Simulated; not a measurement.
PtSe2: response to strain

Start from PtSe2 in the CdI2 type structure (space group P-3m1, No. 164; layered; relaxed with 0.1 eV smearing).

```yaml
crystal:
  lattice:
    - [3.77223, 0.00000, 0.00000]
    - [-1.88611, 3.26684, 0.00000]
    - [0.00000, 0.00000, 4.82115]
  atoms:
    - { symbol: Pt, position: [0.00000, 0.00000, 0.00000] }
    - { symbol: Se, position: [0.33333, 0.66667, 0.26550] }
    - { symbol: Se, position: [0.66667, 0.33333, 0.73450] }
```

Strains are applied to the cell and any free atomic positions relax.

Computed with PBE-D3(BJ), PAW, 420 eV (scalar-relativistic without spin-orbit coupling).

Candidates:
(a) isotropic strain +1.50 %
(b) isotropic strain −3.00 %
(c) isotropic strain −0.50 %
(d) isotropic strain +1.00 %

Question: Order them by largest internal atomic displacement, highest first.

Answer: (b) isotropic strain −3.00 % (0.071 Å), (a) isotropic strain +1.50 % (0.039 Å), (d) isotropic strain +1.00 % (0.026 Å), (c) isotropic strain −0.50 % (0.013 Å)

No phonon test of stability was made. All final runs are without spin polarisation.
